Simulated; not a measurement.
## BaAg2GeS4, response to strain

Take BaAg2GeS4 (space group I-42m, No. 121; a = 6.726 Å, c = 8.050 Å) as the base. Axes: x, y, z lie along a, b, c of the conventional cell.

Strains are applied to the cell and any free atomic positions relax.

Level of theory: PBEsol/PAW, no spin-orbit coupling.

Notes on the quantities. energy relative to the base: free energy F.

| variant | volume per atom | electron mass | width of the top valence band | band gap | energy relative to the base |
|---|---|---|---|---|---|
| base | 22.76 Å³ | 0.26 mₑ along c, 0.18 mₑ across (at Γ) | 1.42 eV | 0.48 eV | 0 meV/atom |
| uniaxial strain ε_zz = +0.75 % | 22.94 Å³ | 0.26 mₑ along z, 0.18 mₑ across (at Γ) | 1.38 eV | 0.50 eV | +0.2 meV/atom |
| uniaxial strain ε_zz = +1.50 % | 23.11 Å³ | 0.26 mₑ along z, 0.18 mₑ across (at Γ) | 1.35 eV | 0.52 eV | +0.8 meV/atom |
| uniaxial strain ε_zz = +2.25 % | 23.28 Å³ | 0.25 mₑ along z, 0.18 mₑ across (at Γ) | (withheld) | 0.54 eV | (withheld) |
| uniaxial strain ε_zz = +3.00 % | 23.45 Å³ | 0.25 mₑ along z, 0.18 mₑ across (at Γ) | 1.27 eV | 0.55 eV | +3.0 meV/atom |

What belongs in the blanks?


- uniaxial strain ε_zz = +2.25 %, width of the top valence band: 1.31 eV
- uniaxial strain ε_zz = +2.25 %, energy relative to the base: +1.7 meV/atom

Masses are band curvatures over ±0.01 Å⁻¹ around the edge. Stability against distortions was not tested.
